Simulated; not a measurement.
Consider AlN in the wurtzite structure (space group P6_3mc, No. 186; a = 3.130 Å, c = 5.017 Å). Axes: x lies along a and z along c of the hexagonal cell.

(Cell as relaxed with PBE.)

Levels (PAW, earlier PAW set): PBE (420 eV, no SOC); r2SCAN (500 eV, spin-orbit coupling left out).

Each level relaxes its own structure.

| base | PBE | r2SCAN |
|---|---|---|
| volume per atom | 10.64 Å³ | 10.40 Å³ |
| lattice parameter a | 3.130 Å | 3.107 Å |
| band gap | 4.04 eV | 4.87 eV |

Perturbation: the symmetric strain tensor [-0.0013 0.0187 0.0049; 0.0187 -0.0153 -0.0016; 0.0049 -0.0016 0.0093]; the atoms relax in the strained cell.

```tsv
quantity	PBE	r2SCAN
pressure (mean of the normal stresses, compression positive)	1.65 GPa	1.82 GPa
energy relative to the base (free energy F)	+9.7 meV/atom	about +10 meV/atom
gap character	direct at Γ	direct at Γ
band gap	4.07 eV	4.92 eV
shift of the gap caused by the change	+0.03 eV	+0.05 eV
```

PBE's pressure lies 0.17 GPa below r2SCAN's; PBE's energy relative to the base lies slightly below r2SCAN's; PBE's band gap lies 0.85 eV below r2SCAN's; the two agree on the gap character. Neither level is exact; r2SCAN is the comparison here, not a measurement.

No phonon test of stability was made. Labels are those of the standard path for the cell's own space group.
